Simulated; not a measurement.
**HfN with two functionals, 4 layers**

Start from HfN in the rock salt structure (space group Fm-3m, No. 225; a = 4.548 Å). Axes: x, y, z lie along the cube axes.

(Cell as relaxed with PBE.)

Levels (PAW, earlier PAW set): PBE (420 eV, no spin-orbit coupling); r2SCAN (500 eV, no SOC).

Each level relaxes its own structure.

```tsv
base	PBE	r2SCAN
volume per atom	11.76 Å³	11.59 Å³
lattice parameter a	4.548 Å	4.526 Å
band gap	zero	zero
```

Modification: a free-standing slab of 4 layers (8 atoms, 2 a layer) is cut normal to the z axis, with 15 Å of vacuum and the in-plane cell held at bulk.

```csv
quantity,PBE,r2SCAN
excess energy per area of both faces (slab less bulk energy over the cell's area: twice a surface energy) (uncertain by up to 0.1 J/m²),3.0 J/m²,3.4 J/m²
shortest interatomic distance,2.126 Å,2.082 Å
band gap,zero,zero
```

PBE's excess energy per area of both faces lies 0.4 J/m² below r2SCAN's; PBE's shortest interatomic distance lies 0.0447 Å above r2SCAN's (2.1 %); the two agree on the band gap. Neither level is exact; r2SCAN is the comparison here, not a measurement.

The excess energy carries the mismatch between the slab's and the bulk's meshes. Whether these cells are dynamically stable was not tested. All final runs are without spin polarisation. An odd electron count without spin: HfN.
